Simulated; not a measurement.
Start from BeSe in the zinc blende structure (space group F-43m, No. 216; a = 5.1776 Å). Axes: x, y, z lie along the cube axes.

Computed with PBE (PAW; 420 eV plane waves; no SOC).

Base values:

```
Property            Value
---------------  --------
Band gap          2.67 eV
Pressure         0.01 GPa
Volume per atom  17.35 Å³
```

One thing is altered: biaxial strain −0.83 %, plane normal [111], relaxed out of plane (Cartesian); in-plane vectors clamped, the third vector and the atoms free.

Task: Estimate the effect on the band gap.

Result: The band gap falls by 0.06 eV, from 2.67 eV to 2.61 eV.

Task: Estimate the effect on the pressure.

Result: The pressure (mean of the normal stresses, compression positive) increases by 1.04 GPa to 1.05 GPa.

Task: Predict the new volume per atom.

Result: The volume per atom shrinks by 0.23 Å³ (17.35 Å³ → 17.12 Å³).

Stability against distortions was not tested.
